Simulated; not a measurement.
Take a 24-atom supercell of AlN in the wurtzite structure (space group P6_3mc, No. 186) at its relaxed geometry as the base.

```
AlN
1.0
    4.67042    -2.69647    -4.98319
    3.11361     5.39293     0.00000
    1.55681    -2.69647     4.98319
Al N
12 12
Cartesian
  4.67042  -0.89882  -0.01791
  3.11361   1.79764  -0.01791
  7.78403  -0.89882  -0.01791
  6.22722   1.79764  -0.01791
  1.55681  -0.89882  -0.01791
  6.22722  -3.59529  -0.01791
  6.22722  -1.79764  -2.50951
  4.67042   0.89882  -2.50951
  4.67042   0.89882   2.47368
  7.78403   0.89882  -2.50951
  3.11361  -1.79764  -2.50951
  3.11361  -1.79764   2.47368
  4.67042  -0.89882  -3.09758
  4.67042  -0.89882   1.88561
  3.11361   1.79764   1.88561
  6.22722   1.79764  -3.09758
  6.22722   1.79764   1.88561
  1.55681  -0.89882   1.88561
  6.22722  -1.79764  -0.60598
  4.67042   0.89882  -0.60598
  3.11361   3.59529  -0.60598
  7.78403   0.89882  -0.60598
  3.11361  -1.79764  -0.60598
  1.55681   0.89882  -0.60598
```

The values are results of PBEsol/PAW, scalar-relativistic without spin-orbit coupling, earlier PAW set, not measurements.

One neutral defect a cell, atoms relaxed at fixed cell.

One change was made to it. Results:

```json
[
 {"quantity": "largest displacement of a host atom from its site in the perfect cell", "base": "–", "after": "0.04 Å"},
 {"quantity": "total moment of the cell", "base": "–", "after": "1.0 μB"},
 {"quantity": "pressure", "base": "0.0 GPa", "after": "1.7 GPa"},
 {"quantity": "gap of the supercell", "base": "4.10 eV", "after": "0.10 eV"}
]
```

Problem. What was done to the base?
A) N interstitial (started 1.83 Å from the nearest host atom)
B) Al vacancy
C) H interstitial (started 1.83 Å from the nearest host atom)
D) Sb on a N site
E) Ga on a Al site, symmetric start

Solution. C, H interstitial (started 1.83 Å from the nearest host atom). For comparison, the total moment of the cell in the other runs: Ga on a Al site, symmetric start gives 0.0 μB; N interstitial (started 1.83 Å from the nearest host atom) gives 3.0 μB; Al vacancy gives 3.0 μB; Sb on a N site gives 0.0 μB.

Other magnetic orders, which the real material may have, were not ruled out. The cell is small, so the values are those of an ordered compound at a high defect concentration; dilute-limit values will differ. Defects with a symmetric start kept the site's symmetry and may sit on a saddle; the others started slightly shaken. Spin-orbit coupling, missing from the scalar runs, can matter with Sb. Starting moments died away, wholly or in part, for Ga on a Al site and Sb on a N site; another magnetic solution may exist. A gap here joins edges of opposite spin (a spin-flip gap).
